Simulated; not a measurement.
**Worked example: self-consistent single point of Fe₃Pt (Pm-3m, 4 atoms in the cell) in the unnamed code**

Method: LDA (PW92), default PAW files made with PBE (plane waves; the unnamed code).

Input as run:

Unnamed-code input:
```yaml
crystal:
  lattice:
    - [3.732096, 0.000000, 0.000000]
    - [0.000000, 3.732096, 0.000000]
    - [0.000000, 0.000000, 3.732096]
  atoms:
    - { symbol: Fe, position: [0.000000, 0.500000, 0.500000], spin: 4.0 }
    - { symbol: Fe, position: [0.500000, 0.000000, 0.500000], spin: 4.0 }
    - { symbol: Fe, position: [0.500000, 0.500000, 0.000000], spin: 4.0 }
    - { symbol: Pt, position: [0.000000, 0.000000, 0.000000], spin: 1.0 }
basis:
  ecutwfc: 420.0
kpoints:
  mp_grid: { grid: [9, 9, 9] }
hamiltonian:
  xc: lda
  pseudopotentials: { kind: paw }
magnetization:
  spin_polarized: true
scf:
  occupations: { method: fermi_dirac, width: 0.1 }
output:
  forces: true
  eigenvalues: true
  stress: true
```

The program printed (abridged):

```
WARN dft: RAYON_NUM_THREADS=1 ignored (pool sized by the plan → 1); use --threads N
Pseudopotentials: kind: paw
Pseudopotential: Fe, paw, valence charge 16
Pseudopotential: Pt, paw, valence charge 18
Crystal: 4 atoms, lattice volume = 51.983 Å³
Basis set: ecut = 420 eV, 1021 PW (Γ)
Bands: 48, of which v1, the nominal top of the filled ones, is band 33 counted from 1 (32 counted from 0)
Symmetry: 48 space group operations
Space group: Pm-3m (ITA 221), of the structure as read, at distance tolerance 3.7e-5 Å
Magnetic group: BNS 221.92 (UNI 1594), of the structure as read, at distance tolerance 3.7e-5 Å
k-points: 35 of 729
PAW frozen core: Fe, regenerated for the run's functional, and the local potential with it
PAW frozen core: Pt, regenerated for the run's functional, and the local potential with it
Initial density: superposition of atomic densities (chi_scale 0.1, normalization cell)
Starting moments: Σ|m| = 13 μB on 4 of 4 sites
Initial wavefunctions: pseudopotential atomic-orbital guess
Eigensolver: davidson
Functional: x = slater, c = lda
SCF iter   1: F=—  HF=-25505.345754 eV  |F-HF|=—  |Δ(HF+E_count)|=         —  Δρ=1.52e-1 (↑1.52e-1 ↓8.74e-2)  dr2=5.33e0  dr2_m=6.03e0  M=7.757 μB ∫|m|=7.850 μB  β_m=0.30  ethr=3.10e-3  ⟨swp⟩=6.9  Hψ=11622  notcnv=0  defer=13
Mixer restart at iter 1: flushing history
all-band conjugate gradients solve this SCF's bands
preconditioner: auto → Kerker (q_TF=auto, 2.839 Å⁻¹)
spin=Collinear: Kerker preconditioning applied to the charge; magnetization (m = ρ↑ − ρ↓) channel mixes plain (no charge-response kernel on spin).
SCF iter   2: F=—  HF=-25504.001447 eV  |F-HF|=—  |Δ(HF+E_count)|=    1.34e0  Δρ=7.72e-2 (↑7.72e-2 ↓6.22e-2)  dr2=2.38e0  dr2_m=1.96e0  M=8.145 μB ∫|m|=8.270 μB  β_m=0.48  ethr=3.10e-3  ⟨swp⟩=2.2  Hψ=4894  notcnv=0  defer=265
SCF iter   3: F=—  HF=-25504.579775 eV  |F-HF|=—  |Δ(HF+E_count)|=   5.78e-1  Δρ=2.85e-2 (↑2.85e-2 ↓2.44e-2)  dr2=3.61e-1  dr2_m=2.83e-1  M=8.033 μB ∫|m|=8.222 μB  β_m=0.55  ethr=3.10e-3  ⟨swp⟩=2.1  Hψ=5199  notcnv=0  defer=265
SCF iter   4: F=—  HF=-25504.648116 eV  |F-HF|=—  |Δ(HF+E_count)|=   6.83e-2  Δρ=6.93e-3 (↑6.93e-3 ↓6.17e-3)  dr2=9.22e-2  dr2_m=8.79e-4  M=8.056 μB ∫|m|=8.284 μB  β_m=0.77  ethr=5.47e-4  ⟨swp⟩=2.0  Hψ=5343  notcnv=0  defer=272
SCF iter   5: F=—  HF=-25504.663569 eV  |F-HF|=—  |Δ(HF+E_count)|=   1.55e-2  Δρ=5.00e-3 (↑2.13e-3 ↓5.00e-3)  dr2=1.71e-2  dr2_m=1.58e-3  M=8.081 μB ∫|m|=8.314 μB  β_m=0.79  ethr=1.40e-4  ⟨swp⟩=2.0  Hψ=5853  notcnv=0  defer=272
SCF iter   6: F=—  HF=-25504.665539 eV  |F-HF|=—  |Δ(HF+E_count)|=   1.97e-3  Δρ=1.02e-3 (↑7.69e-4 ↓1.02e-3)  dr2=1.10e-3  dr2_m=1.38e-4  M=8.111 μB ∫|m|=8.344 μB  β_m=0.90  ethr=2.59e-5  ⟨swp⟩=2.1  Hψ=4935  notcnv=0  defer=272
SCF iter   7: F=—  HF=-25504.666046 eV  |F-HF|=—  |Δ(HF+E_count)|=   5.07e-4  Δρ=4.35e-4 (↑1.90e-4 ↓4.35e-4)  dr2=1.85e-4  dr2_m=1.20e-5  M=8.117 μB ∫|m|=8.351 μB  β_m=0.95  ethr=1.66e-6  ⟨swp⟩=2.0  Hψ=5068  notcnv=0  defer=272
SCF iter   8: F=—  HF=-25504.666060 eV  |F-HF|=—  |Δ(HF+E_count)|=   1.38e-5  Δρ=2.33e-4 (↑1.32e-4 ↓2.33e-4)  dr2=6.65e-5  dr2_m=1.74e-6  M=8.116 μB ∫|m|=8.350 μB  β_m=0.97  ethr=2.80e-7  ⟨swp⟩=1.0  Hψ=3480  notcnv=0  defer=272
SCF iter   9: F=—  HF=-25504.666051 eV  |F-HF|=—  |Δ(HF+E_count)|=   9.24e-6  Δρ=4.89e-5 (↑4.89e-5 ↓2.83e-5)  dr2=2.03e-6  dr2_m=7.10e-8  M=8.114 μB ∫|m|=8.349 μB  β_m=0.99  ethr=1.01e-7  ⟨swp⟩=2.0  Hψ=4048  notcnv=0  defer=272
SCF iter  10: F=—  HF=-25504.666051 eV  |F-HF|=—  |Δ(HF+E_count)|=   2.41e-7  Δρ=7.49e-6 (↑7.49e-6 ↓5.03e-6)  dr2=6.72e-8  dr2_m=1.44e-9  M=8.115 μB ∫|m|=8.349 μB  β_m=0.99  ethr=3.08e-9  ⟨swp⟩=2.1  Hψ=4218  notcnv=0  defer=268
SCF iter  11: F=-25504.666051 eV  HF=-25504.666051 eV  |F-HF|=8.44e-10  |Δ(HF+E_count)|=   1.69e-8  Δρ=7.75e-7 (↑7.75e-7 ↓7.17e-7)  dr2=1.38e-9  dr2_m=5.72e-12  M=8.115 μB ∫|m|=8.349 μB  ethr=1.02e-10  ⟨swp⟩=7.5  Hψ=13404  notcnv=0
SCF 1 converged in 11 iterations: F = -25504.666051 eV  dr2 = 1.38e-9
SCF converged after 11 iterations
Magnetization: 8.1147 μB (37.0574 up, 28.9426 down)
Absolute magnetization: 8.3503 μB (∫|ρ↑−ρ↓|, with the PAW one-centre terms)
Spin contamination: 0.1454 ħ² per cell (⟨S²⟩ above its minimum at these occupations)
Per-site moments (μB) at R_I (Å): [(2.607579312116617, 1.0885835357261655), (2.6075793121166186, 1.0885835357261655), (2.607579312116619, 1.0885835357261655), (0.351499972564755, 1.0885835357261655)]
Free energy (F): -25504.666051 eV
Harris-Foulkes:  -25504.666051 eV  (|F-HF|=8.44e-10)
Internal energy: -25504.506248 eV  (E = F + TS)
E sigma→0 (E₀):  -25504.586149 eV
Entropy (-TS):   -0.159803 eV (-39.951 meV/atom)
Fermi energy:    18.519560 eV
--- Per-component energies (eV) ---
  E_band       = -844.768574
  E_kinetic    = 1682.482402
  E_local      = -7977.219937  (includes V_loc(G=0)·N_el)
  E_nonlocal   = 881.384501
  E_hartree    = 3259.101743
  E_xc         = -609.099277
  E_vxc        = -753.986789  (∫ρ·V_xc dr)
  E_paw        = -13097.628738  (= ΣΔE_a)
  E_vpaw       = -1195.635086  (= ΣTr[D̂ρ^β])
  E_aug_tail   = 0.002203  (compensation charges beyond the density's cutoff)
  E_ewald      = -9645.197622
  E_core_change = 1.668476  (= ΣΔE_core)
  E_smearing   = -0.159803  (= −TS)
  E_closure    = -0.000000  (closes the sum)
  Σ components = -25504.666051   (vs F -25504.666051, Δ=0.00e0)
--- Forces (eV/Å), atoms counted from 1 ---
  atom   1  Fe     0.00000000     0.00000000     0.00000000
   [... zero for the other atoms too ...]
  max |Σ_I F_I| component: 1.05e-28 eV/Å
--- Stress (GPa, compression-positive) ---
      -16.219294       0.000000      -0.000000
        0.000000     -16.219294       0.000000
        0.000000       0.000000     -16.219294
  P = ⅓ Tr σ = -16.2193 GPa (-162.193 kbar)
  The stress holds the Pulay correction. Without it, at fixed plane waves, as pw.x and ABINIT print it: P = -16.3348 GPa
--- Band table (eV; the first three rows and the last of 70) ---
  k-point 0 ↑: bands = ["-80.2457", "-68.9639", "-68.9218", "-68.9218", "-35.4793", "-35.4793", "-35.4793", "-35.3918", "-35.3918", "-35.3918", "-35.2354", "-35.2354", "-35.2354", "-34.3434", "-34.3434", "-34.3434", "9.4435", "12.5225", "12.5225", [...]
  k-point 1 ↑: bands = ["-80.2456", "-68.9628", "-68.9229", "-68.9217", "-35.4755", "-35.4755", "-35.4737", "-35.3927", "-35.3927", "-35.3920", "-35.2392", "-35.2371", "-35.2371", "-34.3467", "-34.3447", "-34.3447", "9.5999", "12.6009", "12.6115", [...]
  k-point 2 ↑: bands = ["-80.2456", "-68.9596", "-68.9261", "-68.9217", "-35.4650", "-35.4650", "-35.4585", "-35.3959", "-35.3959", "-35.3927", "-35.2499", "-35.2415", "-35.2415", "-34.3552", "-34.3479", "-34.3479", "10.0530", "12.8145", "12.8312", [...]
  k-point 34 ↓: bands = ["-80.0293", "-66.0340", "-66.0326", "-66.0326", "-34.1446", "-34.1446", "-34.1429", "-32.6580", "-32.6389", "-32.6367", "-32.6367", "-32.4981", "-32.4981", "-32.4973", "-32.4104", "-32.4104", "13.3081", "13.3582", "13.3582", [...]
```

The run converged in 11 iterations.

The starting cell comes from a database of computed structures (which also holds hypothetical and non-ambient phases and stackings), without a prior relaxation at this level. Its lattice was rescaled by up to half a per cent. Spin-orbit coupling is off. The magnetic order is the one reached from the typed start; others were not searched systematically. With a pressure of about -16 GPa the cell is away from its equilibrium volume at this level. The unnamed code's pressure includes its estimate of the finite-basis (Pulay) stress.
